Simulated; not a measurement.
This concerns the formation energy of Ti3CNO (P3m1) from the elements. Reaction: C (graphite) + 3 Ti (hcp) + 1/2 O2 (gas) + 1/2 N2 (gas) → Ti3CNO (P3m1). Negative: the products are lower in energy. The value is per atom of the solid.

Ti3CNO (P3m1), 6 atoms in the cell; this is a structure built by hand that this text hasn't matched to a measured one; metallic (partly filled levels) with PBE; spin state with PBE: run without spin, k-point mesh 18×18×6 on the run's own vectors.
```yaml
crystal:
  lattice:
    - [3.01036, 0.00000, 0.00000]
    - [-1.50518, 2.60705, 0.00000]
    - [0.00000, 0.00000, 7.37553]
  atoms:
    - { symbol: Ti, position: [0.00000, 0.00000, 0.01430] }
    - { symbol: C, position: [0.33333, 0.66667, 0.16530] }
    - { symbol: Ti, position: [0.66667, 0.33333, 0.33440] }
    - { symbol: N, position: [0.00000, 0.00000, 0.50485] }
    - { symbol: Ti, position: [0.33333, 0.66667, 0.65156] }
    - { symbol: O, position: [0.66667, 0.33333, 0.82959] }
```

C (graphite, P6₃/mmc), 4 atoms in the cell, k-point mesh 18×18×6 on the run's own vectors. Conventional cell: a = 2.465 Å, b = 2.465 Å, c = 6.742 Å, α = 90.00°, β = 90.00°, γ = 120.00°.

Ti (hcp, P6₃/mmc), 2 atoms in the cell; spin state with PBE: run without spin, k-point mesh 24×24×14 on the run's own vectors. Conventional cell: a = b = 2.8870 Å, c = 4.5768 Å, α = β = 90.00°, γ = 120.00°.

An isolated O2 molecule (triplet) in a box of 11 × 11 × 13 Å.

An isolated N2 molecule (singlet) in a box of 11 × 11 × 13 Å.

Plane-wave PAW calculations with the program, its default PAW set, cutoff 420 eV, 500 eV for r2SCAN. The structures are at rest with PBE+D3(BJ); other levels are single points on them. Neutral cells; Fermi-Dirac smearing of at most 0.10 eV in the solids, energies taken to zero width. The lattices are those relaxed with PBE+D3(BJ), so at other levels the solids can be strained, which adds to the spread. A dispersion term (D3(BJ), or D4 for r2SCAN) was computed beside these levels and is taken off wherever the name lacks it. Static lattices, no vibrational contributions. No structure search was made; lower ones may exist.

Question: What value does r2SCAN give?

Answer: -1.92 eV/atom, for C (graphite) + 3 Ti (hcp) + 1/2 O2 (gas) + 1/2 N2 (gas) → Ti3CNO (P3m1).

Question: How does the value move with the functional?

Answer: 
```csv
Functional,value (eV/atom),less r2SCAN
PBE,-1.71,0.21
PBE+D3(BJ),-1.81,0.11
```

The levels span 0.21 eV/atom, from r2SCAN (-1.92) to PBE (-1.71).
